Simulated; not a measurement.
# Worked example: self-consistent single point of NaNbO3 (Pm-3m, 5 atoms in the cell) in the unnamed code

Level of theory: PBEsol, default PAW files made with PBE (plane waves; the unnamed code).

Input as run:

Unnamed-code input:
```yaml
crystal:
  lattice:
    - [3.94040000, 0.00000000, 0.00000000]
    - [0.00000000, 3.94040000, 0.00000000]
    - [0.00000000, 0.00000000, 3.94040000]
  atoms:
    - { symbol: Nb, position: [0.50000000, 0.50000000, 0.50000000] }
    - { symbol: Na, position: [0.00000000, 0.00000000, 0.00000000] }
    - { symbol: O, position: [0.50000000, 0.50000000, 0.00000000] }
    - { symbol: O, position: [0.00000000, 0.50000000, 0.50000000] }
    - { symbol: O, position: [0.50000000, 0.00000000, 0.50000000] }
basis:
  ecutwfc: 420.0
kpoints:
  mp_grid:
    grid: [6, 6, 6]
hamiltonian:
  xc: pbesol
  pseudopotentials:
    kind: paw
scf:
  occupations:
    method: cold
    width: 0.05
output:
  forces: true
  eigenvalues: true
  stress: true
```

Log, with long lists cut:

```
WARN dft: RAYON_NUM_THREADS=1 ignored (pool sized by the plan → 1); use --threads N
Pseudopotentials: kind: paw
Pseudopotential: Nb, paw, valence charge 13
Pseudopotential: Na, paw, valence charge 9
Pseudopotential: O, paw, valence charge 6
Crystal: 5 atoms, lattice volume = 61.182 Å³
Basis set: ecut = 420 eV, 1213 PW (Γ), exchange–correlation on 54×54×54 points (8 copies of the dense FFT grid, shifted against one another)
Bands: 25, of which v1, the nominal top of the filled ones, is band 20 counted from 1 (19 counted from 0)
Symmetry: 48 space group operations
Space group: Pm-3m (ITA 221), of the structure as read, at distance tolerance 3.9e-5 Å
k-points: 20 of 216
PAW frozen core: Nb, regenerated for the run's functional, and the local potential with it
PAW frozen core: Na, regenerated for the run's functional, and the local potential with it
PAW frozen core: O, regenerated for the run's functional, and the local potential with it
Initial density: superposition of atomic densities (neutral atoms: chi_scale 0, normalization atom), corrected by the library's trained network
Initial wavefunctions: pseudopotential atomic-orbital guess
Eigensolver: davidson
Functional: x = pbesol(κ = 0.804, μ = 0.12345679012345678), c = pbesol(β = 0.046)
SCF iter   1: F=—  HF=-7658.877959 eV  |F-HF|=—  |Δ(HF+E_count)|=         —  Δρ=1.64e-2  dr2=1.41e-1  ethr=1.77e-3  ⟨swp⟩=6.0  Hψ=2253  notcnv=0
all-band conjugate gradients solve this SCF's bands
preconditioner: auto → Resta (q_TF=auto, 2.542 Å⁻¹)
SCF iter   2: F=—  HF=-7658.848865 eV  |F-HF|=—  |Δ(HF+E_count)|=   2.91e-2  S|Δr|=    0.00e0  Δρ=5.45e-3  dr2=1.70e-2  ethr=3.54e-4  ⟨swp⟩=2.0  Hψ=904  notcnv=0  defer=20
SCF iter   3: F=—  HF=-7658.845387 eV  |F-HF|=—  |Δ(HF+E_count)|=   3.48e-3  S|Δr|=    0.00e0  Δρ=1.37e-3  dr2=1.26e-3  ethr=4.25e-5  ⟨swp⟩=2.0  Hψ=740  notcnv=0  defer=20
SCF iter   4: F=—  HF=-7658.845109 eV  |F-HF|=—  |Δ(HF+E_count)|=   2.78e-4  S|Δr|=    0.00e0  Δρ=3.00e-4  dr2=6.11e-5  ethr=3.16e-6  ⟨swp⟩=2.1  Hψ=828  notcnv=0  defer=20
SCF iter   5: F=—  HF=-7658.845518 eV  |F-HF|=—  |Δ(HF+E_count)|=   4.09e-4  S|Δr|=    0.00e0  Δρ=6.84e-5  dr2=5.23e-6  ethr=1.53e-7  ⟨swp⟩=2.5  Hψ=875  notcnv=0  defer=20
SCF iter   6: F=—  HF=-7658.845517 eV  |F-HF|=—  |Δ(HF+E_count)|=   1.09e-6  S|Δr|=    0.00e0  Δρ=3.16e-5  dr2=6.94e-7  ethr=1.31e-8  ⟨swp⟩=2.0  Hψ=796  notcnv=0  defer=20
SCF iter   7: F=-7658.845517 eV  HF=-7658.845517 eV  |F-HF|=2.90e-8  |Δ(HF+E_count)|=   1.52e-8  S|Δr|=    0.00e0  Δρ=8.63e-6  dr2=3.42e-8  ethr=2.50e-10  ⟨swp⟩=8.2  Hψ=1928  notcnv=0
SCF 1 converged in 7 iterations: F = -7658.845517 eV  dr2 = 3.42e-8
SCF converged after 7 iterations
Stability not checked (fill_not_monotonic)
Free energy (F): -7658.845517 eV
Harris-Foulkes:  -7658.845517 eV  (|F-HF|=2.90e-8)
Internal energy: -7658.845517 eV  (E = F + TS)
E sigma→0 (E₀):  -7658.845517 eV
Fermi energy:    8.219299 eV
Step filling:    the computed levels leave a gap of 1.6466 eV = 32.9 smearing widths
--- Per-component energies (eV) ---
  E_band       = -375.362294
  E_kinetic    = 1040.778081
  E_local      = -3127.321478  (includes V_loc(G=0)·N_el)
  E_nonlocal   = 375.769882
  E_hartree    = 1065.833417
  E_xc         = -432.327897
  E_vxc        = -543.681405  (∫ρ·V_xc dr)
  E_paw        = -3726.299992  (= ΣΔE_a)
  E_vpaw       = -252.571486  (= ΣTr[D̂ρ^β])
  E_aug_tail   = 0.007118  (compensation charges beyond the density's cutoff)
  E_ewald      = -2855.633915
  E_core_change = 0.349266  (= ΣΔE_core)
  E_smearing   = 0.000000  (= −TS)
  E_closure    = 0.000000  (closes the sum)
  Σ components = -7658.845517   (vs F -7658.845517, Δ=0.00e0)
--- Forces (eV/Å), atoms counted from 1 ---
  atom   1  Nb     0.00000000    -0.00000000     0.00000000
   [... zero for the other atoms too ...]
  max |Σ_I F_I| component: 5.81e-29 eV/Å
--- Stress (GPa, compression-positive) ---
        0.573687       0.000000       0.000000
        0.000000       0.573687       0.000000
       -0.000000       0.000000       0.573687
  P = ⅓ Tr σ = 0.5737 GPa (5.737 kbar)
  The stress holds the Pulay correction. Without it, at fixed plane waves, as pw.x and ABINIT print it: P = -0.0402 GPa
--- Band table (eV; the first three rows and the last of 20) ---
  k-point 0: bands = ["-47.2525", "-42.2908", "-23.4297", "-23.4297", "-23.4297", "-14.3688", "-14.3688", "-14.3688", "-9.9889", "-9.4652", "-9.4652", "4.8185", "4.8185", "4.8185", "6.2284", "6.2284", "6.2284", "6.6055", "6.6055", "6.6055", [...]
  k-point 1: bands = ["-47.2518", "-42.2907", "-23.4720", "-23.4281", "-23.4281", "-14.3755", "-14.3685", "-14.3685", "-9.8864", "-9.4595", "-9.2628", "4.2813", "4.7636", "4.7636", "5.7529", "5.8305", "5.8305", "6.1310", "6.5359", "6.5359", [...]
  k-point 2: bands = ["-47.2505", "-42.2906", "-23.5548", "-23.4250", "-23.4250", "-14.3887", "-14.3680", "-14.3680", "-9.7824", "-9.4480", "-8.6948", "2.7949", "4.5600", "4.5600", "5.0117", "5.3760", "5.3760", "5.9448", "6.5203", "6.5203", [...]
  k-point 19: bands = ["-47.2446", "-42.2899", "-23.5815", "-23.5815", "-23.5815", "-14.3800", "-14.3800", "-14.3800", "-8.2861", "-8.2861", "-8.2861", "1.7661", "1.7661", "2.5915", "2.5915", "2.5915", "2.7881", "7.3606", "7.3606", "7.3606", [...]
```

The run converged in 7 iterations. The cubic cell is the high-temperature phase of NaNbO3, not its ground state. Its forces are zero by symmetry, which doesn't show that the structure is stable.

The starting cell comes from a database of published, mostly measured structures (it also holds non-ambient and calculated ones), without a prior relaxation at this level. The unnamed code's pressure includes its estimate of the finite-basis (Pulay) stress. Without the estimate this run gives -0.04 GPa.
